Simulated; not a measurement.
Band offset of CdSe/MgTe (0001) on MgTe by the potential line-up, from a (0001) superlattice of 11 layers of CdSe and 7 of MgTe (both in the wurtzite type), in-plane lattice that of MgTe; the cell holds Cd11Se11Mg7Te7 (MgTe held in this type, which need not be the stable form). Offsets are the edge of MgTe less that of CdSe.

Levels used, each named beside its values: PBE (plane waves to 420 eV, PAW); HSE06 (plane waves to 420 eV, PAW). Geometries and values that name no level are of the first. Spin–orbit coupling is left out; with elements this heavy it can move edges by tenths of an eV. Its k-point mesh 6×6×1, Fermi–Dirac width 0.01 eV. HSE06 ran on meshes of its own (6×6×3); its edges and gaps are taken over the mesh and over extra points off it, mostly where PBE has its edges.

```tsv
quantity (eV)	CdSe	MgTe
valence edge over the bulk's mean potential (HSE06)	-0.517	-0.937
conduction edge over the same (HSE06)	0.692	2.277
```

In the superlattice the mean electrostatic potential energy in MgTe lies +0.415 eV against that in CdSe (PBE). The [0001] axis is polar, so the two interfaces differ and fields can tilt the edges across the layers; the offsets are between layer averages, not those of one interface. CdSe is stretched in the plane to fit MgTe.

Question: Work out the offsets.

Answer: Valence: -0.937 − (-0.517) + (+0.415) = -0.005 eV. Conduction: 2.277 − (0.692) + (+0.415) = +2.000 eV.
